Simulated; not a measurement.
**VSi2 (space group P6_422, No. 181; weakly magnetic (sensitive to the mesh))**

```
CELL_PARAMETERS angstrom
      4.53338     0.00000     0.00000
     -2.26669     3.92602     0.00000
      0.00000     0.00000     6.32607
ATOMIC_POSITIONS crystal
  V  0.00000 0.50000 0.33333
  V  0.50000 0.00000 0.00000
  V  0.50000 0.50000 0.66667
  Si 0.83741 0.67482 0.00000
  Si 0.16259 0.83741 0.66667
  Si 0.32518 0.16259 0.33333
  Si 0.16259 0.32518 0.00000
  Si 0.83741 0.16259 0.66667
  Si 0.67482 0.83741 0.33333
```

The values are results of r2SCAN (PAW, no SOC), earlier PAW set, not measurements. Γ-centred 12×12×8 mesh, Fermi–Dirac width 0.05 eV.

| Quantity | Result |
|---|---|
| Volume per atom | 12.51 Å³ |
| Density | 4.74 g/cm³ |
| Band gap | zero |
| Magnetic state | weakly magnetic (sensitive to the mesh) |
| Total energy | -1398.856 eV/atom (σ→0; compares only within this code and set-up) |

Other magnetic orders, which the real material may have, were not ruled out. Whether these cells are dynamically stable was not tested. Starting moments died away, wholly or in part, for the base; another magnetic solution may exist.
